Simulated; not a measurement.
FeSi (space group P2_13, No. 198; non-magnetic)

```yaml
crystal:
  lattice:
    - [4.40352, 0.00000, 0.00000]
    - [0.00000, 4.40352, 0.00000]
    - [0.00000, 0.00000, 4.40352]
  atoms:
    - { symbol: Fe, position: [0.13702, 0.13702, 0.13702] }
    - { symbol: Fe, position: [0.63702, 0.36298, 0.86298] }
    - { symbol: Fe, position: [0.86298, 0.63702, 0.36298] }
    - { symbol: Fe, position: [0.36298, 0.86298, 0.63702] }
    - { symbol: Si, position: [0.84123, 0.84123, 0.84123] }
    - { symbol: Si, position: [0.34123, 0.65877, 0.15877] }
    - { symbol: Si, position: [0.15877, 0.34123, 0.65877] }
    - { symbol: Si, position: [0.65877, 0.15877, 0.34123] }
```

Computed with PBEsol (PAW; 420 eV plane waves; no SOC). Γ-centred 11×11×11 mesh, Fermi–Dirac width 0.05 eV.

| Quantity | Result |
|---|---|
| Volume per atom | 10.67 Å³ |
| Density | 6.53 g/cm³ |
| Band gap | 0.14 eV (indirect; both edges are taken at points of the k-mesh, so the true gap may be slightly smaller) |
| Total energy | -2535.813 eV/atom (σ→0; compares only within this code and set-up) |

No phonon test of stability was made. Starting moments died away, wholly or in part, for the base; another magnetic solution may exist. The final runs are not spin-polarised. The zero or small gap of FeSi can change with the level of theory.
